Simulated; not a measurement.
Related cells compared by their step of the vacuum level across the slab (top less bottom).

Cell A: a slab of Ir (fcc, Fm-3m) cut along (111), 21 atoms, hexagonal cell of 5.48 Å (26.0 Å²), symmetry P3m1 within 0.02 Å, 10.1 Å thick under 16 Å of vacuum, in-plane vectors held at the crystal's; planes from bottom to top: Ir4 × 5 | O; added, foreign or displaced atoms, above the top plane: O bound to 3 Ir at 2.05 Å; spin state with PBE: run without spin, k-point mesh 10×10×1.
```xyz
21
Lattice="5.4750 0.0000 0.0000 2.7375 4.7415 0.0000 0.0000 0.0000 26.3804" Properties=species:S:1:pos:R:3 pbc="T T T"
Ir     5.4750     1.5805     8.0559
Ir     2.7375     1.5751     8.0541
Ir     6.8391     3.9540     8.0541
Ir     4.1109     3.9540     8.0541
Ir     0.0000    -0.0001    10.2418
Ir     2.7375     0.0000    10.2445
Ir     1.3688     2.3708    10.2418
Ir     4.1062     2.3708    10.2418
Ir     1.3730     0.7878    12.4707
Ir     4.1020     0.7878    12.4707
Ir     2.7375     3.1610    12.4730
Ir     5.4750     3.1659    12.4707
Ir     5.4750     1.5805    14.7175
Ir     2.7375     1.5807    14.6875
Ir     6.8439     3.9512    14.6875
Ir     4.1061     3.9512    14.6875
Ir     0.0000     0.0480    16.9533
Ir     2.7375     0.0000    16.8721
Ir     1.3272     2.3468    16.9533
Ir     4.1478     2.3468    16.9533
O      2.7375     3.1610    18.2017
```

Cell B: a slab of Ir (fcc, Fm-3m) cut along (111), 6 atoms, hexagonal cell of 2.74 Å (6.5 Å²), symmetry P3m1 within 0.02 Å, 10.2 Å thick under 16 Å of vacuum, in-plane vectors held at the crystal's; planes from bottom to top: Ir × 5 | O; added, foreign or displaced atoms, above the top plane: O bound to 3 Ir at 2.02 Å; spin state with PBE: run without spin, k-point mesh 19×19×1.
```xyz
6
Lattice="2.7375 0.0000 0.0000 1.3688 2.3708 0.0000 0.0000 0.0000 26.3804" Properties=species:S:1:pos:R:3 pbc="T T T"
Ir     2.7375     1.5805     8.0661
Ir     0.0000     0.0000    10.2520
Ir     1.3688     0.7903    12.4720
Ir     2.7375     1.5805    14.7160
Ir     0.0000     0.0000    16.9859
O      1.3688     0.7903    18.2401
```

Plane-wave PAW calculations with the program, its PAW set soft_1, cutoff 420 eV, 500 eV for r2SCAN. The structures are at rest with PBE, within the held lattices; other levels are single points on them. Neutral cells; Fermi-Dirac smearing of at most 0.10 eV in the solids, energies taken to zero width. The lattices are those relaxed with PBE, so at other levels the solids can be strained, which adds to the spread. Larger cells are relaxed from a start prepared with the learned potential CHGNet till forces fall under 0.03 eV/Å, which some starts already meet. No structure search was made; lower ones may exist. The runs are scalar-relativistic, without spin-orbit coupling. The d electrons get no Hubbard U. Values are for these cell sizes. A dispersion term ran beside these levels; it doesn't touch the electrons. The step measures the slab's dipole per area along the normal.

Question: Give the step of the vacuum level across the slab (top less bottom) (eV) at the level r2SCAN, cell by cell.

Answer: 
```csv
system,r2SCAN
A,0.27
B,0.89
```

With r2SCAN the value of B exceeds that of A by 0.62 eV.

Question: How do the other levels compare?

Answer: 
```tsv
system	PBE
A	0.19
B	0.63
```

With PBE the value of B exceeds that of A by 0.44 eV.
